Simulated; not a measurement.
**TeO2 (space group P2_12_12_1, No. 19)**

```
CELL_PARAMETERS angstrom
      4.99641     0.00000     0.00000
      0.00000     4.99926     0.00000
      0.00000     0.00000     7.65343
ATOMIC_POSITIONS crystal
  Te 0.71536 0.53466 0.37502
  Te 0.78464 0.46534 0.87502
  Te 0.21536 0.96534 0.62498
  Te 0.28464 0.03466 0.12498
  O  0.50578 0.14576 0.93530
  O  0.99422 0.85424 0.43530
  O  0.00578 0.35424 0.06470
  O  0.49422 0.64576 0.56470
  O  0.39608 0.25532 0.31476
  O  0.10392 0.74468 0.81476
  O  0.89608 0.24468 0.68524
  O  0.60392 0.75532 0.18524
```

Level of theory: PBE, PAW, cutoff 420 eV, scalar-relativistic without spin-orbit coupling, earlier PAW set. Γ-centred 6×6×4 mesh, Fermi–Dirac width 0.05 eV.

```yaml
volume_per_atom: 15.93 Å³
density: 5.55 g/cm³
band_gap: 2.90 eV, indirect, Y–Γ (60 % along) → k = (0.167, 1/3, 0) in the run's primitive reciprocal basis
total_energy: -2704.311 eV/atom (σ→0; compares only within this code and set-up)
```

Spin-orbit coupling, missing from the scalar runs, can matter with Te. No phonon test of stability was made.
